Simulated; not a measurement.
A thermal frame of Ag (fcc), cell Ag32, begun in the crystal structure, held near 4 GPa [in the run: it stayed crystalline; mean temperature 326 K (target 300 K); density 10.14 g/cm³, volume +3 % from the start crystal's], from MD with PBE at 300 K. Level of theory: PBE (plane waves, PAW).

```json
{
  "plane_wave_cutoff": "420 eV",
  "k-points": "2x2x2 mesh shifted by half a step",
  "Fermi-Dirac width": "0.086 eV",
  "spin": "not polarised; no spin-orbit coupling"
}
```

A check of the k-sampling: on the last frame of the same run a denser mesh moved the PBE forces by 0.025 eV/Å rms, the static pressure by -1.18 GPa and the free energy by -32 meV/atom.

```xyz
32
Lattice="8.2685 0.0000 0.0000 0.0000 8.2685 0.0000 0.0000 0.0000 8.2685" Properties=species:S:1:pos:R:3 pbc="T T T"
Ag    -0.0116     0.0524    -0.0859
Ag    -0.0128     1.9680     2.1139
Ag     1.9666     0.1009     2.2722
Ag     1.8992     2.1018     0.1627
Ag     0.0520    -0.0336     4.4422
Ag    -0.2449     2.1239     6.3358
Ag     2.0428    -0.0195     6.3414
Ag     2.1129     2.0324     4.3721
Ag    -0.1114     4.1682     0.1447
Ag    -0.0416     6.3085     2.0600
Ag     2.0131     4.0802     2.1748
Ag     2.0610     6.2346     0.2075
Ag    -0.1168     4.0271     4.1140
Ag     0.0072     6.2264     6.2901
Ag     1.8662     4.1908     6.3344
Ag     2.1406     6.1702     4.0639
Ag     4.1731    -0.0704     0.2093
Ag     4.0119     1.9931     2.1485
Ag     6.2573     0.0453     2.2237
Ag     5.9730     2.0770     0.1219
Ag     4.1442     0.0087     4.3227
Ag     3.8464     2.1802     6.4770
Ag     6.0074    -0.0756     6.3906
Ag     6.2373     2.0355     4.2341
Ag     4.0016     4.2046     0.3087
Ag     4.1311     6.2828     2.2984
Ag     6.1447     4.0987     2.0176
Ag     6.0830     6.2609     0.0752
Ag     4.1849     4.1420     4.1580
Ag     3.9650     6.0982     6.3883
Ag     6.0092     3.9482     6.3768
Ag     6.1325     6.2029     4.3168
```

Task: Give the forces on atoms 1, 7, 8, 11, 13, 16, 18, 19, 21, 22, 23, 24, 26, 29, 30, 32 (eV/Å).

Result: 
```
atom              Fx Fy Fz
----  --------------------
Ag1    -0.363 -0.188 0.571
Ag7     0.380 -0.036 0.101
Ag8    -0.419 0.336 -0.327
Ag11    -0.306 0.080 0.345
Ag13     0.203 0.516 0.220
Ag16   -0.715 -0.063 0.775
Ag18     0.234 0.131 0.376
Ag19   -0.159 -0.168 0.015
Ag21   -0.104 0.149 -0.031
Ag22   0.536 -0.250 -0.161
Ag23    0.308 0.411 -0.393
Ag24  -0.548 -0.152 -0.128
Ag26   0.338 -0.034 -0.537
Ag29   -0.187 -0.305 0.210
Ag30    0.204 0.017 -0.304
Ag32   0.339 -0.129 -0.029
```
